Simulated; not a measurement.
Functionals compared on a Mo slab with (100) faces (7 atoms a cell, 7 planes), at the in-plane lattice given, in the program (plane waves, PAW). The structure was relaxed with PBE; the other rows are single points on it. Cutoff 420 eV (500 eV for r2SCAN).

End structure:

```xyz
7
Lattice="3.1600 0.0000 0.0000 0.0000 3.1600 0.0000 0.0000 0.0000 26.5000" Properties=species:S:1:pos:R:3 pbc="T T T"
Mo     0.0000     0.0000     8.1452
Mo     1.5800     1.5800     9.5463
Mo     0.0000     0.0000    11.1622
Mo     1.5800     1.5800    12.7400
Mo     0.0000     0.0000    14.3178
Mo     1.5800     1.5800    15.9337
Mo     0.0000     0.0000    17.3349
```

Slab: 7 atoms; k 9x9x1, smearing 0.1 eV, dipole-corrected; all atoms relaxed; start symmetry kept, larger cells not searched; no spin, no spin-orbit, no U. These notes are the PBE run's.

```json
[
 {"functional": "PBE", "work function of the top face (eV)": "3.92", "rough cost of the single point": "–"},
 {"functional": "r2SCAN", "work function of the top face (eV)": "3.84", "rough cost of the single point": "about 40 core-seconds (a rough figure)"}
]
```

The program is a code for electronic structure.
